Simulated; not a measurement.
**Response to strain in V2N**

Consider V2N (space group P-31m, No. 162; a = 4.8501 Å, c = 4.4903 Å; a cell from a computed database, its experimental status unchecked). Axes: x lies along a and z along c of the hexagonal cell.

Strains are applied to the cell and any free atomic positions relax; under stress the whole cell relaxes.

The values are results of PBEsol (PAW, without spin-orbit coupling), not measurements.

Candidates:
(a) uniaxial strain ε_zz = +1.97 %
(b) tensor shear ε_xz = −1.19 %
(c) uniaxial stress, 0.5 GPa compression along x
(d) strain tensor (xx, yy, zz, yz, xz, xy) = (+1.15, +0.02, −0.60, −0.55, +0.06, −0.74) %

Notes on the quantities. energy relative to the base: free energy F.

Problem. Order them by energy relative to the base, lowest first.

Solution. (c) uniaxial stress, 0.5 GPa compression along x (0.0 meV/atom), (b) tensor shear ε_xz = −1.19 % (+3.0 meV/atom), (d) strain tensor (xx, yy, zz, yz, xz, xy) = (+1.15, +0.02, −0.60, −0.55, +0.06, −0.74) % (+3.7 meV/atom), (a) uniaxial strain ε_zz = +1.97 % (+5.7 meV/atom)

Without a gap, meshes like the base's 11×11×10 leave anisotropic stresses uncertain by several tenths of a GPa, and small strain energies with them. Beyond what the load breaks, stability against distortions was not tested. Seeded moments were not kept for the base. All final runs are without spin polarisation. An odd electron count without spin: V2N.
